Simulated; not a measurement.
**A computed series for BaS: response to strain**

Take BaS in the rock salt structure (space group Fm-3m, No. 225; a = 6.331 Å) as the base. Axes: x, y, z lie along the cube axes.

Strains are applied to the cell and any free atomic positions relax; under biaxial strain the out-of-plane vector relaxes too.

Computed with DFT with PBEsol, PAW potentials and a 420 eV plane-wave cutoff, spin-orbit coupling left out.

Candidates:
(a) biaxial strain −1.50 %, plane normal [001], relaxed out of plane
(b) biaxial strain −0.50 %, plane normal [001], relaxed out of plane
(c) biaxial strain −2.50 %, plane normal [001], relaxed out of plane

Notes on the quantities. energy relative to the base: free energy F.

Order them by energy relative to the base, highest first.

(c) biaxial strain −2.50 %, plane normal [001], relaxed out of plane (+16 meV/atom), (a) biaxial strain −1.50 %, plane normal [001], relaxed out of plane (+5.5 meV/atom), (b) biaxial strain −0.50 %, plane normal [001], relaxed out of plane (+0.6 meV/atom)

No phonon test of stability was made.
